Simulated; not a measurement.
A run: GeSe with a change (15 GPa); PBE-D3(BJ), no spin-orbit coupling.

Input:

Input:
```yaml
crystal:
  lattice:
    - [10.3481755392, 0, 0]
    - [0, 3.7732184887, 0]
    - [0, 0, 3.9959865159]
  atoms:
    - { symbol: Ge, position: [0.1131096751, 0.25, 0.0811669864] }
    - { symbol: Ge, position: [0.3868903249, 0.75, 0.5811669864] }
    - { symbol: Ge, position: [0.8868903249, 0.75, 0.9188330136] }
    - { symbol: Ge, position: [0.6131096751, 0.25, 0.4188330136] }
    - { symbol: Se, position: [0.8577882606, 0.25, 0.4898592916] }
    - { symbol: Se, position: [0.6422117394, 0.75, 0.9898592916] }
    - { symbol: Se, position: [0.1422117394, 0.75, 0.5101407084] }
    - { symbol: Se, position: [0.3577882606, 0.25, 0.0101407084] }
basis: { ecutwfc: 420, ecutrho_ratio: 4, xc_grid: 2, fft_grid_basis: typed }
kpoints: { mp_grid: { grid: [3, 9, 8] } }
hamiltonian:
  xc: pbe
  dispersion: d3bj
  pseudopotentials: { kind: paw }
scf: { occupations: { method: fermi_dirac, width: 0.05 } }
relax: { f_tol: 0.01, max_steps: 60, cell: { stress_tol: 0.02, p_target: 15.0 } }
output: { forces: true, stress: true }
checkpoint: { write: state.ck, write_every: 1000 }
```

Output (explanatory and most iteration lines left out):

```
Relaxation: its limit of steps is 60 (relax.max_steps)
Pseudopotential: Ge, paw, valence charge 14
Pseudopotential: Se, paw, valence charge 16
Crystal: 8 atoms, lattice volume = 156.027 Å³
Basis set: ecut = 420 eV, 3087 PW (Γ), exchange–correlation on 144×54×54 points (8 copies of the dense FFT grid, shifted against one another)
Bands: 72, of which v1, the nominal top of the filled ones, is band 60 counted from 1 (59 counted from 0)
Symmetry: 8 space group operations
Space group: Pnma (ITA 62), of the structure as read, at distance tolerance 5.4e-5 Å
k-points: 50 of 216
Functional: x = pbe(κ = 0.804, μ = 0.2195149727645171), c = pbe(β = 0.06672455060314922)
SCF iter   1: F=—  HF=-39060.255216 eV  |F-HF|=—  |Δ(HF+E_count)|=         —  Δρ=1.76e-3  dr2=5.12e-3  ethr=1.77e-3  ⟨swp⟩=6.0  Hψ=12754  notcnv=0  defer=5
SCF iter   2: F=—  HF=-39060.252811 eV  |F-HF|=—  |Δ(HF+E_count)|=   2.41e-3  Δρ=9.85e-4  dr2=1.34e-3  ethr=4.26e-6  ⟨swp⟩=2.2  Hψ=5411  notcnv=0  defer=33
SCF 1 converged in 6 iterations: F = -39060.253166 eV  dr2 = 4.76e-8
relax step   1: F+E_penalty+E_count = -39060.25316609 eV  Δ(F+E_penalty+E_count) = +0.000e0 eV  max|allowed force component| = 7.147e-4 eV/Å  Δτ_max = 0.0000 Å  P = +7.006 GPa  Ω = 156.027 Å³  (6 SCF iters, dr2 threshold 1.00e-7 eV, accepted)
[... steps on the carried basis left out ...]
relax step  10: F+E_penalty+E_count = -39059.34941936 eV  Δ(F+E_penalty+E_count) = +2.315e-3 eV  max|allowed force component| = 1.612e-4 eV/Å  Δτ_max = 0.0000 Å  P = +15.008 GPa  Ω = 142.481 Å³  stress off target by 1.03e-2 GPa  SCF on the basis re-selected at this cell (its energy is not comparable with the rows above)  (7 SCF iters)
SCF converged after 7 iterations
Free energy (F): -39059.349419 eV
Internal energy: -39059.345426 eV  (E = F + TS)
E sigma→0 (E₀):  -39059.347423 eV
Entropy (-TS):   -0.003994 eV (-0.499 meV/atom)
Fermi energy:    12.708731 eV
  E_disp       = -3.452152  (pairwise vdW)
--- Forces (eV/Å), atoms counted from 1 ---
  atom   1  Ge    -0.00013349    -0.00000000    -0.00016116
  atom   2  Ge     0.00013349    -0.00000000    -0.00016116
  atom   3  Ge     0.00013349     0.00000000     0.00016116
  atom   4  Ge    -0.00013349     0.00000000     0.00016116
  atom   5  Se    -0.00000425    -0.00000000     0.00013942
  atom   6  Se     0.00000425    -0.00000000     0.00013942
  atom   7  Se     0.00000425     0.00000000    -0.00013942
  atom   8  Se    -0.00000425     0.00000000    -0.00013942
--- Stress (GPa, compression-positive) ---
       15.007330       0.000000      -0.000000
        0.000000      15.004993       0.000000
       -0.000000       0.000000      15.010267
  P = ⅓ Tr σ = 15.0075 GPa (150.075 kbar)
--- Relaxed structure (9 steps of the walk, 8 accepted, 1 SCFs on fresh bases) ---
  cell:  # Å, volume = 142.4807 Å³
    - [10.098479295868843, 0.0, 0.0]
    - [0.0, 3.6876865705148605, 0.0]
    - [0.0, 0.0, 3.8260108007420404]
  atoms:
    - { symbol: Ge, position: [0.11147651504728402, 0.24999999999999997, 0.05281028908354717] }
    - { symbol: Ge, position: [0.38852348495271594, 0.75, 0.5528102890835472] }
    - { symbol: Ge, position: [0.888523484952716, 0.75, 0.9471897109164529] }
    - { symbol: Ge, position: [0.6114765150472842, 0.24999999999999997, 0.4471897109164529] }
    - { symbol: Se, position: [0.8592362516474856, 0.24999999999999997, 0.49113734433299466] }
    - { symbol: Se, position: [0.6407637483525145, 0.75, 0.9911373443329946] }
    - { symbol: Se, position: [0.14076374835251454, 0.75, 0.5088626556670054] }
    - { symbol: Se, position: [0.35923625164748557, 0.24999999999999997, 0.00886265566700535] }
```

No symmetry-breaking start was tried, so stability is untested. The cell may lie outside the range where this phase exists.
